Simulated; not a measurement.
Cost and result by functional for the adsorption energy of CO on the 1x1 (111) surface of ScAl3 (cut with top plane 3 Al + Sc), one in a 1x1 cell, started at the site 'hollow Al-Al-Sc over Al at depth 2.5 Å', in the program (plane waves, PAW). Single points on the PBE structure, on one kind of machine; costs are rough ratios of the slab run's core time (references not counted) to the cheapest single point. r2SCAN's cost holds its higher cutoff (500 against 420 eV). Differences are taken against r2SCAN for comparison alone: no measured value is at hand, so the table doesn't rank accuracy.

Host crystal: ScAl3, a metal or without a clear band gap (PBE).

Set-up: 18 atoms, 7.4 Å thick at the start under the adsorbate (thin: gaps and levels are the slab's own); mesh 6x6x1; 0.1 eV smearing; dipole correction on; 8 atoms held, the rest relaxed; start symmetry kept, larger cells not searched; no spin, no spin-orbit, no U, no dispersion correction. At the end it is bonded to Sc. In PBE it is, or lies within 0.03 eV of, the lowest of the starts that converged. These notes are the PBE run's. Adsorption energies are against CO(g). A negative adsorption energy means that the adsorbate is more stable on the surface than in its reference.

```csv
functional,relative cost,adsorption energy (eV),less r2SCAN (eV)
RPBE,1,-0.82,0.25
r2SCAN,2,-1.07,0.00
PBE (the relaxed run's value),–,-1.06,0.01
```

The values span 0.25 eV, while the single points' costs differ by a factor of roughly 2. Differences are of unrounded values.

The program is an electronic-structure code.
